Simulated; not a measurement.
Consider a 54-atom cell of (Ga,In)As started in the zinc blende structure, site fractions Ga 0.963, In 0.037, short-range order -0.04 among the nearest mixed sites of the first mixed sublattice (0 is random, a negative value favours unlike neighbours), space group R3m at the end (a slight shear of the cubic start, which the relaxed end members show too: an artefact of the shifted k-point mesh, which lacks the full cubic symmetry), an ordered arrangement that its symmetry holds. Its start:

```xyz
54
Lattice="0.0000 8.6523 8.6523 8.6523 0.0000 8.6523 8.6523 8.6523 0.0000" Properties=species:S:1:pos:R:3 pbc="T T T"
Ga    -0.0124    -0.0098    -0.0124
Ga     2.8939     2.8965    -0.0124
Ga     5.7698     5.7666    -0.0016
In     2.8841     0.0000     2.8841
Ga     5.7806     2.8965     2.8743
Ga     8.6399     5.7558     2.8743
Ga     5.7806    -0.0098     5.7806
Ga     8.6535     2.8829     5.7670
Ga    11.5462     5.7558     5.7806
Ga    -0.0124     2.8965     2.8939
Ga     2.8841     5.7713     2.8841
Ga     5.7652     8.6523     2.8841
Ga     2.8743     2.8965     5.7806
Ga     5.7670     5.7694     5.7670
Ga     8.6399     8.6621     5.7806
Ga     5.7670     2.8829     8.6535
Ga     8.6535     5.7694     8.6535
Ga    11.5364     8.6523     8.6554
Ga    -0.0016     5.7666     5.7698
Ga     2.8841     8.6523     5.7652
Ga     5.7698    11.5380     5.7698
Ga     2.8743     5.7558     8.6399
Ga     5.7806     8.6621     8.6399
Ga     8.6507    11.5380     8.6507
Ga     5.7806     5.7558    11.5462
Ga     8.6554     8.6523    11.5364
Ga    11.5364    11.5334    11.5364
As     1.3571     1.5270     1.3571
As     4.3282     4.3322     1.4400
As     7.2043     7.2082     1.4400
As     4.4111     1.5270     4.4111
As     7.2103     4.3262     4.3288
As    10.0095     7.1253     4.4111
As     7.2103     1.4447     7.2103
As    10.0918     4.3262     7.2103
As    12.9805     7.2082     7.2163
As     1.4400     4.3322     4.3282
As     4.3260     7.2104     4.3260
As     7.2043    10.0964     4.3282
As     4.3288     4.3262     7.2103
As     7.2103     7.2077     7.2103
As    10.0924    10.0964     7.2163
As     7.2103     4.3262    10.0918
As    10.0945     7.2104    10.0945
As    12.9783    10.0942    10.0945
As     1.4400     7.2082     7.2043
As     4.3282    10.0964     7.2043
As     7.2103    12.9785     7.2103
As     4.4111     7.1253    10.0095
As     7.2163    10.0964    10.0924
As    10.0924    12.9725    10.0924
As     7.2163     7.2082    12.9805
As    10.0945    10.0942    12.9783
As    12.9805    12.9725    12.9805
```

The mixing enthalpy is taken against the end members in the zinc blende type, relaxed in the same cell and mesh.

All values below come from PBE (plane waves to 420 eV, PAW). Scalar-relativistic, without spin–orbit coupling; PBE gaps are too small against experiment. Its k-point mesh 2×2×2 shifted by 0.5, 0.5, 0.5, Fermi–Dirac width 0.01 eV.

```json
[
 {"end member": "GaAs", "weight": "0.963", "volume per atom (Å³)": "23.72", "PBE gap (eV)": "0.14"},
 {"end member": "InAs", "weight": "0.037", "volume per atom (Å³)": "29.59", "PBE gap (eV)": "none (bands inverted: the s-like conduction state falls below the p-like valence top; a slight shear of the relaxed cell splits the p-like states by 0.02)"}
]
```

### Question
Predict the alloy's volume, bond lengths, mixing enthalpy and gap.

### Answer
```
Property                                                                                               Result
----------------------------------------------------------  -------------------------------------------------
volume per atom                                                                                      23.92 Å³
As–Ga bonds (within 1.22 times the sum of covalent radii)       2.491 Å on average, from 2.474 to 2.496 (104)
As–In bonds (within 1.22 times the sum of covalent radii)         2.619 Å on average, from 2.618 to 2.620 (4)
mixing enthalpy per site of the mixed sublattice                                                        6 meV
departure of the mean lattice parameter from Vegard's line  under 0.15 %, inside the noise of the relaxations
PBE gap over the mesh and listed points off it                                                        0.09 eV
```
